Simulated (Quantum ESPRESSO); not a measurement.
A self-consistent single point of Zr2Al3Zn (R-3m, 6 atoms in the cell) with Quantum ESPRESSO.

Method: PBEsol, PseudoDojo standard norm-conserving (PBESOL) pseudopotentials (plane waves; Quantum ESPRESSO).

```xyz
6
Lattice="2.6532 -1.5318 4.2475 0.0000 3.0637 4.2475 -2.6532 -1.5318 4.2475" Properties=species:S:1:pos:R:3 pbc="T T T"
Zr     0.0000     0.0000     7.9578
Zr     0.0000     0.0000     4.7846
Al     0.0000     1.5318     2.1237
Al    -1.3266    -0.7659     2.1237
Al     1.3266    -0.7659     2.1237
Zn     0.0000     0.0000     0.0000
```

Reference input (self-consistent single point, DFT, PBEsol, plane waves, PseudoDojo standard norm-conserving (PBESOL) pseudopotentials): ecutwfc = 85 Ry; occupations = smearing; smearing = marzari-vanderbilt; degauss = 0.0099958 Ry; potentials = {Zr: Zr.upf, Al: Al.upf, Zn: Zn.upf}; K_POINTS = automatic 5 5 5 0 0 0; conv_thr = 1e-10 Ry; mixing_beta = 0.3. This run's input differs from it in these lines:

```diff
@@ -16,4 +16,4 @@
     occupations = 'smearing',
-    smearing = 'marzari-vanderbilt',
-    degauss = 0.0099958,
+    smearing = 'fermi-dirac',
+    degauss = 0.0036749,
 /
```

Output (repeated stretches shortened):

```
     Self-consistent Calculation

     iteration #  1     ecut=    85.00 Ry     beta= 0.30

     Threshold (ethr) on eigenvalues was too large:
     Diagonalizing with lowered threshold

     total energy              =    -634.33184561 Ry
     estimated scf accuracy    <       0.25457595 Ry

     iteration #  2     ecut=    85.00 Ry     beta= 0.30

     total energy              =    -634.37679334 Ry
     estimated scf accuracy    <       0.02529654 Ry

     iteration #  3     ecut=    85.00 Ry     beta= 0.30

     total energy              =    -634.37544653 Ry
     estimated scf accuracy    <       0.00906590 Ry

   [... 9 blocks of this kind left out ...]

     iteration # 13     ecut=    85.00 Ry     beta= 0.30

     total energy              =    -634.37605938 Ry
     estimated scf accuracy    <          5.3E-10 Ry

     iteration # 14     ecut=    85.00 Ry     beta= 0.30
     End of self-consistent calculation

     the Fermi energy is    11.9984 ev

!    total energy              =    -634.37605938 Ry
     estimated scf accuracy    <          1.1E-11 Ry
     smearing contrib. (-TS)   =      -0.00176886 Ry
     internal energy E=F+TS    =    -634.37429052 Ry

     convergence has been achieved in  14 iterations

     Forces acting on atoms (cartesian axes, Ry/au):

     atom    1 type  1   force =     0.00000000    0.00000000   -0.00029488
     atom    2 type  1   force =     0.00000000    0.00000000    0.00029488
     atom    3 type  2   force =    -0.00000000    0.00000000    0.00000000
     atom    4 type  2   force =    -0.00000000   -0.00000000    0.00000000
     atom    5 type  2   force =     0.00000000    0.00000000    0.00000000
     atom    6 type  3   force =    -0.00000000   -0.00000000    0.00000000

     Total force =     0.000417     Total SCF correction =     0.000001

          total   stress  (Ry/bohr**3)                   (kbar)     P=      -20.50
  -0.00013095   0.00000000  -0.00000000          -19.26        0.00       -0.00
   0.00000000  -0.00013095  -0.00000000            0.00      -19.26       -0.00
   0.00000000  -0.00000000  -0.00015614            0.00       -0.00      -22.97

   JOB DONE.
```

The run converged in 14 iterations. Against the reference run the free energy falls by 2.4 meV/atom, the pressure moves little (-2.08 to -2.05 GPa) and the largest force, on the Zr atoms, keeps nearly the same size (0.007 to 0.008 eV/Å) but reverses its direction. The full log also holds: “c_bands:  1 eigenvalues not converged”.

The starting cell comes from a database of computed structures (which also holds hypothetical and non-ambient phases and stackings), without a prior relaxation at this level.

Cost on one core of a shared machine: roughly 2 min.
